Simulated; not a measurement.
Consider a periodic stack without vacuum, zinc-blende BP (1 1 1) on silicon (1 1 1) (film strained to the substrate, faces as cut): substrate slab Si30, film B20P20, surface cells [[1, -2], [1, 1]] and [[2, -2], [0, 2]], film strained by +4.2 and +4.2 %, faces Si/Si and P/B as cut (like faces can put a slab off its formula). Its start:

```xyz
70
Lattice="6.6994 0.0000 0.0341 -3.3497 5.8018 -0.0440 0.1530 2.4390 28.5213" Properties=species:S:1:pos:R:3 pbc="T T T"
Si     3.7710     5.3248     1.6531
Si     3.7954     1.5212     1.0887
Si     0.4178     3.2707     1.0273
Si     4.9289     3.7040     0.3281
Si     1.6032     5.2928     0.8057
Si     1.6267     1.0866     0.2982
Si     5.9240     1.4827     4.5629
Si     2.5720     3.3574     4.5369
Si    -0.6794     5.3172     4.4876
Si     3.7438     5.3162     3.9410
Si     3.7202     1.4829     3.6804
Si     0.3725     3.3432     3.6403
Si     4.7982     3.4225     7.7078
Si     1.4514     5.3506     7.6862
Si     1.4476     1.4782     7.7002
Si     5.9146     1.4872     6.9343
Si     2.5645     3.4003     6.9083
Si    -0.7621     5.3441     6.8714
Si     3.6372     5.3892    10.8630
Si     3.6566     1.5344    10.8719
Si     0.3041     3.4499    10.8507
Si     4.7764     3.4539    10.0818
Si     1.4193     5.3806    10.0578
Si     1.4227     1.5110    10.0757
Si     5.7523     1.6164    14.4890
Si     2.5420     3.6224    14.5082
Si    -0.8456     5.4771    13.8220
Si     3.5893     5.4688    13.2269
Si     3.6254     1.6334    13.2355
Si     0.2727     3.5060    13.2210
B      2.3796     5.6808    17.6223
B      4.0882     2.7955    17.6756
B     -0.9755     5.7098    17.6921
B      0.7192     2.7607    17.6998
B      2.3769     1.8503    20.2600
B      0.6983     4.7499    20.1807
B      5.7181     1.8446    20.2338
B      4.0472     4.7593    20.2152
B      5.6644     3.8270    22.7539
B      3.9997     6.7127    22.7534
B      2.3289     3.8251    22.7288
B      0.6423     6.7077    22.7366
B      2.2997     5.7267    25.2735
B      3.9401     2.8825    25.2731
B     -1.0720     5.7402    25.2772
B      0.6465     2.9093    25.2249
B     -1.1632     7.7152    27.6775
B      0.6348     4.7837    27.7989
B      2.3019     7.7428    27.5607
B      3.9238     4.8686    27.8396
P     -1.4354     6.1506    15.8630
P      0.9522     2.3362    15.7875
P      1.9700     5.5399    15.7259
P      4.3650     3.0207    15.7612
P      5.7419     1.8104    18.3233
P      4.0480     4.7334    18.3030
P      2.4126     1.8500    18.3561
P      0.6985     4.7148    18.2667
P      2.3677     3.7964    20.8254
P      0.6948     6.6791    20.8232
P     -0.9820     3.7903    20.8088
P     -2.6602     6.6905    20.8123
P     -1.0397     5.7469    23.3795
P      0.6488     2.8682    23.3354
P      2.3200     5.7438    23.3749
P      3.9870     2.8579    23.3759
P      2.3019     7.7114    25.7698
P      3.9493     4.7764    25.9934
P     -1.0729     7.6992    25.8405
P      0.6146     4.8212    25.9540
```

The start was prepared with a machine-learned potential, and the result is one local minimum, with the in-plane cell held and forces under 0.04 eV/Å; the film can end far from its bulk form.

Computed with PBE (plane waves to 420 eV, PAW). Scalar-relativistic, without spin–orbit coupling; the runs are not spin-polarised; PBE gaps are too small against experiment. Its k-point mesh 4×4×1, Fermi–Dirac width 0.05 eV.

### Question
Predict the relaxed interface.

### Answer
The interface area comes out as 38.9 Å². The period is 28.69 Å, the gaps between the outermost planes at the two interfaces comes out as 1.42 and 0.88 Å and the B–Si contacts across the interfaces within 1.22 times the sum of covalent radii comes out as 10, mean 2.10 Å. The P–Si contacts across the interfaces within 1.22 times the sum of covalent radii comes out as 7, mean 2.44 Å. The two interfaces is unlike, so that offsets are their mean.
